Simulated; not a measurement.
Starting geometry of a relaxation of a model of amorphous Hf₁₈O₃₅H, as a machine-learned potential (CHGNet) left it. It is a model cell: composition and starting density were chosen by hand, and all elements were melted together. Formal charges leave 3 electrons over.

```
CELL_PARAMETERS angstrom
      8.84010     0.00000     0.00000
      0.00000     8.84010     0.00000
      0.00000     0.00000     8.84010
ATOMIC_POSITIONS crystal
  Hf 0.45646 0.16599 0.26080
  Hf 0.86519 0.26004 0.43614
  Hf 0.31735 0.45331 0.03422
  Hf 0.39088 0.09619 0.90526
  Hf 0.84202 0.85113 0.23849
  Hf 0.18512 0.84294 0.99068
  Hf 0.69158 0.41680 0.08949
  Hf 0.65718 0.00260 0.54398
  Hf 0.11565 0.62450 0.35353
  Hf 0.21605 0.13669 0.54481
  Hf 0.49960 0.77173 0.18836
  Hf 0.75135 0.05895 0.91270
  Hf 0.59520 0.67960 0.81655
  Hf 0.96315 0.77725 0.65042
  Hf 0.51517 0.34665 0.61628
  Hf 0.35517 0.78695 0.58612
  Hf 0.04822 0.23158 0.07715
  Hf 0.95399 0.43360 0.74711
  O  0.29755 0.22849 0.09002
  O  0.75825 0.37604 0.61195
  O  0.14773 0.90414 0.56830
  O  0.81049 0.62357 0.77303
  O  0.06341 0.78006 0.17920
  O  0.06942 0.55979 0.57890
  O  0.36474 0.88706 0.80631
  O  0.58654 0.16965 0.04889
  O  0.62416 0.92657 0.30215
  O  0.15850 0.46449 0.20567
  O  0.90976 0.73305 0.42160
  O  0.33032 0.23478 0.72868
  O  0.35865 0.67873 0.02787
  O  0.49684 0.40180 0.20009
  O  0.44116 0.56342 0.65347
  O  0.63278 0.85589 0.96821
  O  0.02577 0.25154 0.61064
  O  0.10249 0.15416 0.32107
  O  0.11929 0.39804 0.91691
  O  0.08354 0.72767 0.83478
  O  0.35748 0.28746 0.44326
  O  0.70539 0.64627 0.17070
  O  0.86594 0.33518 0.22068
  O  0.84737 0.28533 0.92498
  O  0.59345 0.13488 0.74090
  O  0.14523 0.06046 0.93409
  O  0.33741 0.70970 0.36194
  O  0.37402 0.96096 0.12970
  O  0.85825 0.02909 0.41876
  O  0.59120 0.79827 0.61570
  O  0.62909 0.21326 0.42494
  O  0.83192 0.95715 0.71886
  O  0.41428 0.00313 0.48824
  O  0.54708 0.46784 0.90935
  O  0.89283 0.03239 0.09480
  H  0.03183 0.06736 0.33576
```

The numbers are results of PBE, scalar-relativistic without spin-orbit coupling (plane waves to 420 eV, PAW), not measurements. Sampling: the zone centre alone; Fermi-Dirac width 0.02 eV; collinear spin, started from a total moment of 1 μB (at the end a net moment of 1.0 μB). The cell is held.

Cut-offs for bonds: Hf-Hf 3.34 Å, Hf-O 2.66 Å, Hf-H 2.27 Å, O-O 1.58 Å, O-H 1.16 Å, H-H 0.90 Å. Two cations that share two anions don't count as bonded, nor two that share one unless they lie closer than Hf-Hf 3.25 Å.

Q: What does the relaxation do?

A: The energy falls by 30 meV/atom in 17 steps, and the largest force component goes from 1.03 to 0.027 eV/Å. The run converged. Stress components of up to 3.3 GPa stay. Mean coordination at one set of cut-offs (metal atoms count anions alone where O, N, F or Cl are present): Hf 6.22 to 6.28, O 3.23 to 3.26, H 1.00 to 1.00. A later run seeded with moments kept them.

Q: Which 12 atoms move most, and how (Å, apart from the cell's own change and a common shift)?

A: 
```tsv
atom	dx	dy	dz
O24	0.80	0.72	-0.02
O22	0.09	0.07	-0.60
Hf18	-0.23	0.03	0.29
O38	-0.31	0.09	0.07
Hf13	0.23	-0.19	-0.11
O21	0.02	0.31	0.06
Hf14	0.09	0.20	-0.15
O35	-0.01	0.25	0.04
O29	0.10	-0.23	0.00
O52	-0.15	-0.15	-0.11
Hf10	-0.03	0.20	0.10
O53	0.01	-0.21	0.02
```
